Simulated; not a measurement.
**A computed series for AlFe: element substitutions**

The reference is AlFe in the CsCl type structure (space group Pm-3m, No. 221; a = 2.875 Å; ferromagnetic).

Each row replaces one element on all its sites; cell and atoms are relaxed.

Computed with PBE, PAW, 420 eV (scalar-relativistic without spin-orbit coupling).

```json
[
 {"variant": "base", "volume per atom": "11.88 Å³", "magnetic state": "ferromagnetic"},
 {"variant": "Al → P", "volume per atom": "10.77 Å³", "magnetic state": "ferromagnetic"},
 {"variant": "Al → B", "volume per atom": "7.67 Å³", "magnetic state": "non-magnetic"},
 {"variant": "Fe → Ni", "volume per atom": "12.11 Å³", "magnetic state": "non-magnetic"}
]
```

The magnetic state is the one reached from the starting moments; the real material's order can differ, and small cells can't hold many antiferromagnetic ones. No phonon test of stability was made. As relaxed here, FeP and FeB are hypothetical phases, not in the database extracts checked. Starting moments died away, wholly or in part, for Al → B and Fe → Ni; another magnetic solution may exist. Spin-polarised in the final run: FeP and base; the other runs are not. An odd electron count without spin: FeB and AlNi.
